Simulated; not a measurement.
# Response to strain in Ge

Consider Ge in the diamond structure (space group Fd-3m, No. 227).

```
CELL_PARAMETERS angstrom
      0.00000     2.88111     2.88111
      2.88111     0.00000     2.88111
      2.88111     2.88111     0.00000
ATOMIC_POSITIONS crystal
  Ge 0.50000 0.50000 0.50000
  Ge 0.75000 0.75000 0.75000
```

Cartesian axes are those of the cell as printed.

Strains are applied to the cell and any free atomic positions relax; under biaxial strain the out-of-plane vector relaxes too.

All numbers come from PBE/PAW, spin-orbit coupling left out, earlier PAW set.

Notes on the quantities. energy relative to the base: free energy F; pressure: mean of the normal stresses, compression positive.

| variant | energy relative to the base | pressure | shortest interatomic distance |
|---|---|---|---|
| base | 0 meV/atom | 0.0 GPa | 249.5 pm |
| biaxial strain +1.04 %, plane normal [001], relaxed out of plane | +1.8 meV/atom | -0.8 GPa | 250.6 pm |
| biaxial strain +1.53 %, plane normal [001], relaxed out of plane | +3.8 meV/atom | -1.1 GPa | 251.2 pm |
| biaxial strain +2.44 %, plane normal [001], relaxed out of plane | +9.4 meV/atom | -1.7 GPa | 252.2 pm |
| biaxial strain +2.58 %, plane normal [001], relaxed out of plane | +11 meV/atom | -1.7 GPa | 252.3 pm |
| biaxial strain +0.76 %, plane normal [110], relaxed out of plane | ? | ? | ? |
| biaxial strain +3.67 %, plane normal [110], relaxed out of plane | +25 meV/atom | -2.9 GPa | 252.4 pm |
| biaxial strain −2.08 %, plane normal [111], relaxed out of plane | +9.9 meV/atom | 2.2 GPa | 246.0 pm |
| isotropic strain −0.27 % | +0.3 meV/atom | 0.5 GPa | 248.8 pm |
| uniaxial strain ε_xx = +4.28 % | +13 meV/atom | -2.2 GPa | 253.1 pm |

Question: Some entries are withheld; estimate them.

Answer: 
- biaxial strain +0.76 %, plane normal [110], relaxed out of plane, energy relative to the base: +1.2 meV/atom
- biaxial strain +0.76 %, plane normal [110], relaxed out of plane, pressure: -0.7 GPa
- biaxial strain +0.76 %, plane normal [110], relaxed out of plane, shortest interatomic distance: 250.1 pm

A biaxial case was relaxed in a doubled cell and then solved in the primitive one. Whether these cells are dynamically stable was not tested.
